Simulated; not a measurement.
Consider BiOF (space group P4/nmm, No. 129; a = 3.7367 Å, c = 6.1627 Å).

Method: PBEsol (PAW; 420 eV plane waves; spin-orbit coupling left out).

One change was made to it. Results:

```
quantity                          base    after
-----------------------------  -------  -------
lattice parameter a            3.737 Å  3.706 Å
band gap                       3.17 eV  3.26 eV
c/a ratio                        1.649    1.645
width of the top valence band  1.04 eV  1.05 eV
```

**Question.** Which change produced these results?
A) pressure 0.7 GPa
B) pressure 3 GPa
C) pressure −2 GPa

**Answer.** B, pressure 3 GPa. For comparison, the band gap in the other runs: pressure −2 GPa gives 3.11 eV; pressure 0.7 GPa gives 3.19 eV.

Spin-orbit coupling, missing from the scalar runs, can matter with Bi. Load acts through the strain it causes; cell and atoms are relaxed under it. Stability against distortions was not tested.
